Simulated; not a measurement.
Defect: interstitial Cu in corundum, charge state +1. Method: PBE, PAW (plane waves to 420 eV).

Cell of 120 host sites held at the relaxed PBE lattice; the Γ point alone; Fermi-Dirac width 0.01 eV, spin-restricted; finite-size errors left in. Energies are static. The charge state is imposed; whether it is stable for some Fermi level was not computed. Sites that were not tried may lie lower.

Barriers: single points on a 2×2×2 k-point mesh shifted by half a step along c at the bands' geometries.

Relaxed starting cell (atoms counted from 1):

```xyz
121
Lattice="9.6175 0.0000 0.0000 -4.8088 8.3290 0.0000 0.0000 0.0000 13.1251" Properties=species:S:1:pos:R:3 pbc="T T T"
Al    -0.0019    -0.0032     4.3568
Al    -2.4106     4.1693     4.6192
Al     4.8151    -0.0018     4.6190
Al     2.3986     4.1548     4.6192
Al     2.4147     1.3924     2.4238
Al    -0.0018     5.5503     2.4327
Al     7.1994     1.3931     2.4238
Al     4.8064     5.5362     2.4236
Al    -0.0098     2.7964     4.1151
Al    -2.3826     6.9340     4.1151
Al     4.8068     2.7743     4.1273
Al     2.3868     6.9203     4.1151
Al     2.4448     1.4130     6.3144
Al    -0.0019     5.5508     6.3162
Al     7.1666     1.4092     6.3143
Al     4.8092     5.5011     6.3145
O      3.3411    -0.0005     3.2720
O      0.9306     4.1662     3.2865
O      8.1319    -0.0230     3.2302
O      5.7362     4.1673     3.2899
O      0.7224     1.2925     3.2306
O     -1.6667     5.4348     3.2864
O      5.5488     1.2727     3.2899
O      3.1369     5.4306     3.2721
O      1.4569     2.7652     5.4768
O     -0.9246     6.9371     5.4731
O      6.2705     2.7927     5.4735
O      3.8749     6.8711     5.4020
O     -0.7413     4.0583     5.4734
O     -3.0836     8.2473     5.4020
O      4.0592     4.0329     5.4735
O      1.6805     8.2065     5.4766
O     -0.7975     1.5334     5.4010
O     -3.1432     5.6795     5.4766
O      4.0910     1.4976     5.4734
O      1.6605     5.6562     5.4733
O     -1.6749     2.8920     3.2719
O     -4.0508     7.0516     3.2302
O      3.1355     2.8822     3.2901
O      0.7305     7.0500     3.2864
Al     2.4180     1.4040     9.0198
Al    -0.0019     5.5506     9.0074
Al     7.1879     1.3902     9.0198
Al     4.8149     5.5275     9.0198
Al    -0.0040     2.8247     6.8207
Al    -2.3622     6.9157     6.8204
Al     4.8069     2.7744     6.8184
Al     2.3605     6.9118     6.8206
Al    -0.0019    -0.0032     8.7775
Al    -2.4017     4.1553     8.5158
Al     4.7985    -0.0025     8.5156
Al     2.4064     4.1696     8.5158
Al    -0.0014     2.7877    10.7111
Al    -2.3944     6.9311    10.7112
Al     4.8069     2.7739    10.7025
Al     2.3902     6.9319    10.7113
O      0.9304     1.4541     7.7334
O     -1.4656     5.5323     7.6615
O      5.7296     1.3875     7.6614
O      3.3479     5.5591     7.6583
O      3.1448     2.6684     7.6616
O      0.7142     6.8273     7.6613
O      7.9484     2.6450     7.6582
O      5.6012     6.7919     7.7326
O      1.4819     0.0179     9.9043
O     -0.9311     4.1570     9.8448
O      6.2726    -0.0041     9.8627
O      3.8744     4.1581     9.8485
O     -0.7612     1.2722     9.9043
O     -3.1375     5.4324     9.8627
O      4.0744     1.2744     9.8484
O      1.6694     5.4423     9.8449
O      1.6681     2.8937     9.8629
O     -0.7438     7.0519     9.8448
O      6.4719     2.8894     9.8484
O      4.0828     7.0311     9.9047
O      3.1243     0.1181     7.6582
O      0.7459     4.2923     7.6615
O      7.8886     0.0766     7.7334
O      5.5465     4.2667     7.6617
Al     0.0035     2.7898     0.2552
Al    -2.3952     6.9259     0.2552
Al     4.8069     2.7739     0.2517
Al     2.3862     6.9350     0.2552
Al    -0.0018    -0.0025    11.3153
Al    -2.4067     4.1625    11.1954
Al     4.8076    -0.0022    11.1952
Al     2.4023     4.1615    11.1953
Al     2.4189     1.3890    12.8798
Al    -0.0019     5.5502    12.8836
Al     7.2001     1.3982    12.8799
Al     4.8017     5.5345    12.8798
Al    -0.0018    -0.0024     1.8193
Al    -2.4057     4.1616     1.9399
Al     4.8062    -0.0025     1.9397
Al     2.4027     4.1627     1.9398
O     -1.4748     2.7814    12.0384
O     -3.8721     6.9299    12.0597
O      3.3374     2.7746    12.0347
O      0.9271     6.9360    12.0378
O      0.7338     4.0528    12.0379
O     -1.6632     8.2103    12.0384
O      5.5422     4.0461    12.0347
O      3.1281     8.2121    12.0596
O      3.8779     1.3881     1.0969
O      1.4675     5.5495     1.1001
O      8.6772     1.3942     1.0751
O      6.2799     5.5426     1.0963
O      1.6726     2.6651     1.0965
O     -0.7360     6.8232     1.1001
O      6.4715     2.6623     1.0970
O      4.0667     6.8155     1.0750
O      1.6769     0.1120     1.0750
O     -0.7372     4.2780     1.1002
O      6.4682     0.1139     1.0963
O      4.0712     4.2713     1.0970
O      0.7385     1.5086    12.0597
O     -1.6665     5.6618    12.0378
O      5.5410     1.5010    12.0346
O      3.1324     5.6590    12.0386
Cu    -0.0023     0.0019     6.5668
```
Cell charge +1.

End state 1 differs by these moves (Å; atoms that move under 0.08 Å are left out):

| atom | element | Δx | Δy | Δz |
|---|---|---|---|---|
| 1 | Al | -0.01 | -0.04 | 0.22 |
| 14 | Al | -0.02 | -0.07 | -0.04 |
| 15 | Al | 0.07 | -0.04 | -0.05 |
| 25 | O | 0.20 | -0.06 | -0.23 |
| 29 | O | -0.01 | 0.09 | -0.17 |
| 30 | O | -0.08 | -0.02 | 0.09 |
| 33 | O | -0.12 | -0.17 | -0.19 |
| 39 | O | 0.07 | 0.02 | -0.08 |
| 41 | Al | 0.02 | -0.09 | -0.02 |
| 42 | Al | 0.05 | 0.08 | -0.01 |
| 45 | Al | -0.01 | -0.02 | 1.77 |
| 49 | Al | -0.01 | -0.09 | -0.27 |
| 50 | Al | -0.08 | 0.06 | -0.02 |
| 53 | Al | 0.00 | -0.01 | 0.30 |
| 57 | O | -0.01 | -0.11 | 0.08 |
| 63 | O | -0.05 | 0.05 | 0.14 |
| 66 | O | 0.11 | -0.07 | -0.03 |
| 69 | O | 0.04 | 0.14 | -0.09 |
| 73 | O | -0.13 | -0.05 | -0.06 |
| 78 | O | 0.02 | 0.01 | 0.12 |
| 79 | O | 0.06 | 0.05 | -0.07 |
| 81 | Al | 0.00 | -0.02 | 0.16 |
| 85 | Al | 0.04 | -0.04 | -0.09 |
| 93 | Al | 0.01 | -0.01 | 0.11 |
| 121 | Cu | 0.07 | 2.56 | -0.18 |

Task: Give the forward and backward barriers to end state 1 at the level PBE, PAW.

Result: forward 1.67 eV, backward 0.69 eV; at the saddle point atom 121 has neighbours Al at 2.26, Al at 2.32; 2 O at 1.89, O at 2.06, O at 2.18 Å. The saddle point's order was not checked.

End state 2 differs by these moves (Å; atoms that move under 0.08 Å are left out):

```tsv
atom	element	Δx	Δy	Δz
1	Al	0.00	-0.02	0.25
9	Al	0.01	-0.03	-0.11
28	O	0.00	0.07	0.07
30	O	-0.06	-0.04	0.06
45	Al	0.00	-0.05	-0.28
49	Al	0.00	-0.05	-0.28
53	Al	0.00	-0.02	0.25
57	O	0.00	-0.14	-0.15
63	O	-0.06	0.05	-0.07
64	O	-0.05	0.01	-0.07
66	O	0.00	0.07	0.07
73	O	0.06	-0.04	0.06
78	O	0.05	0.01	-0.07
79	O	0.06	0.05	-0.07
81	Al	-0.01	-0.02	0.12
85	Al	-0.01	-0.03	-0.11
93	Al	0.01	-0.02	0.12
121	Cu	0.00	2.76	2.19
```

Task: What is the computed forward and backward barriers to end state 2 (PBE, PAW)?

Result: forward 2.32 eV, backward 2.32 eV; at the saddle point atom 121 has neighbours Al at 2.09, Al at 2.21; O at 1.79, O at 1.86, O at 1.92, O at 2.19 Å. The saddle point's order was not checked.
